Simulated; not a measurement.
**Li2S: energy against strain**

Li2S (antifluorite, Fm-3m, 15.069 Å³/atom at rest) under an equal strain ε in the (001) plane with the normal axis free, as in a coherent film. PBEsol in a plane-wave DFT program (PAW, default set), 420 eV, 10×10×10 Γ-centred mesh, Fermi-Dirac smearing 0.05 eV; ions are relaxed within the symmetry of each cell.

Here s stands for strain and y for E less E0.

```csv
strain (%),E less E0 (meV/atom)
-3.00,?
-1.50,2.09
-1.00,0.92
-0.50,0.23
0.00,0.00
0.50,0.22
1.00,0.89
1.50,2.00
```

Question: Using a parabola, estimate the missing y at s = -3.00 from the other rows, showing the fit.

Answer: Least squares gives y = -0.002 - 0.0243·s + 0.9095·s². Residuals (row less fit): 0.009, -0.012, -0.008, 0.002, 0.007, 0.007, -0.008; standard error 0.010 (degrees of freedom: 4). Twice the quadratic coefficient over the volume, 2 × 0.9095 meV × 10⁴ × 0.1602 / 15.069 Å³, is twice the biaxial elastic modulus of this plane = 193 ± 1.0 GPa. At the withheld row, y = -0.002 - 0.0243 × (-3.0) + 0.9095 × (-3.0)² = 8.256 meV/atom. The calculation gives 8.57 meV/atom, 0.314 meV/atom above the prediction (3.7 % of the range of y in the table). The row lies outside the fitted rows, so this is an extrapolation. From the scatter of the fitted rows alone, a prediction at this place has a standard error of 0.040 meV/atom, so the miss is 7.8 times that.

One order more, fitted to all 13 runs of the series, follows each within 0.01, so the miss is the next term of a smooth law. Rows are the converged runs of the series near zero and its far end; series whose fitted rows scatter by over a few per cent of the range, as at a crossing or softening among them, aren't shown in this form. Most that stay on the fit to the last digits aren't either.
